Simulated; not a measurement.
An input (PBE, PAW, cutoff 420 eV, scalar-relativistic without spin-orbit coupling):

Input:
```yaml
crystal:
  lattice:
    - [4.6540213736, 0, 0]
    - [2.3270106868, 4.0305007393, 0]
    - [2.3270106868, -1.3435002464, 3.6609684218]
  atoms:
    - { symbol: Mg, position: [0.5, 0.25, 0.75] }
    - { symbol: Mg, position: [0.5, 0.75, 0.25] }
    - { symbol: Ge, position: [0, 0, 0] }
basis: { ecutwfc: 420, ecutrho_ratio: 4, xc_grid: 2, fft_grid_basis: typed }
kpoints: { mp_grid: { grid: [9, 9, 9] } }
hamiltonian:
  xc: pbe
  dispersion: none
  pseudopotentials: { kind: paw }
scf: { occupations: { method: fermi_dirac, width: 0.05 } }
relax: { f_tol: 0.005, max_steps: 50, cell: { stress_tol: 0.01, fix: [a, b, gamma] } }
output: { forces: true, stress: true }
checkpoint: { write: state.ck, write_every: 1000 }
```

### Question
Which symmetry and how many k-points will the program report, and about how many plane waves at Γ?

### Answer
Space group R-3m (ITA 166) with 12 operations, k-points 85 of 729, and 1339 plane waves at Γ.

### Question
And the final pressure?

### Answer
-1.73 GPa (compression positive).

The cells carry an imposed strain or load. Whether these cells are dynamically stable was not tested. The final runs are not spin-polarised. The cell was made from Mg$_{2}$Ge in the anti-fluorite structure (space group Fm-3m, No. 225) by this change: biaxial strain +2.50 %, plane normal [111], relaxed out of plane.
